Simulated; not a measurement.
GaP under load (space group Imm2), r2SCAN with spin-orbit coupling, rigid bands. Condition of this run: uniaxial stress along [110] of 2 GPa (compression positive) (the target of the relaxation). Band gap 1.71 eV, N_c = 2.58e19 cm⁻³ and N_v = 9.64e18 cm⁻³ at 300 K, conductivity masses along y (a = (-0.02, 2.71, 2.74) Å; b = (2.71, -0.02, 2.74) Å; c = (2.69, 2.69, 0.00) Å) of 0.403 mₑ (electrons) and 0.310 mₑ (holes). Take k_BT = 0.02585 eV.

Problem. What thermal injection velocity √(2k_BT/πm) limits a ballistic channel along the direction named?

Solution. 8.48e6 cm/s for electrons and 9.66e6 cm/s for holes, a ratio of √(m_h/m_e) = 0.877, for dilute carriers.

Problem. What built-in voltage has an abrupt junction with N_A = 1e16 and N_D = 1e17 cm⁻³, all dopants ionised?

Solution. V_bi = E_g/e − (k_BT/e) ln(N_c N_v/(N_A N_D)) = 1.71 − 0.02585 × 12.42 = 1.39 V, for the computed gap.

Problem. Find the intrinsic carrier density and the intrinsic Fermi level.

Solution. n_i = √(N_c N_v) exp(−E_g/2k_BT) = 1.58e19 × exp(−33.07) = 6.8e4 cm⁻³. The level lies (k_BT/2) ln(N_v/N_c) = -13 meV from mid-gap (positive towards the conduction band). Each 0.1 eV added to the gap lowers n_i by a factor of 6.9.

Rigid bands with the computed gap; masses take one relaxation time for all states.
